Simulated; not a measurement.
**TiC under a change: biaxial strain +2.50 %, plane normal [001], relaxed out of plane**

Consider TiC in the rock salt structure (space group Fm-3m, No. 225; a = 4.3331 Å; relaxed with 0.1 eV smearing). Axes: x, y, z lie along the cube axes.

One thing is altered: tensile biaxial strain of 2.50 % in the plane normal to [001], as in epitaxy on a mismatched substrate; the out-of-plane cell vector and the atoms relax.

Method: Kohn–Sham DFT with the PBE functional, run with PAW and 420 eV plane waves, scalar-relativistic without spin-orbit coupling. Settings: 23×23×23 k-points, 0.1 eV Fermi–Dirac smearing.

The volume per atom goes up by 0.40 Å³, from 10.17 Å³ to 10.57 Å³ and the space group becomes I4/mmm (No. 139) (base: Fm-3m (No. 225)). The shortest interatomic distance drops by 0.0241 Å, from 2.167 Å to 2.142 Å and the energy increases by 21 meV/atom. The band gap remains zero and the out-of-plane strain amounts to -1.11 %. The ratio −ε⊥/ε∥ is 0.45 and the mean in-plane stress (compression positive) amounts to -12.4 GPa.

Final structure (turned so that z lies along the plane normal):

```yaml
crystal:
  lattice:
    - [3.14055, 0.00000, 0.00000]
    - [0.00000, 3.14055, 0.00000]
    - [1.57028, -1.57028, 2.14239]
  atoms:
    - { symbol: Ti, position: [0.00000, 0.00000, 0.00000] }
    - { symbol: C, position: [0.50000, 0.50000, 0.00000] }
```

Cost of the whole job for the changed cell (relaxation, final SCF and bands): about 80 core-seconds (a rough figure).

No phonon test of stability was made. The final runs are not spin-polarised.
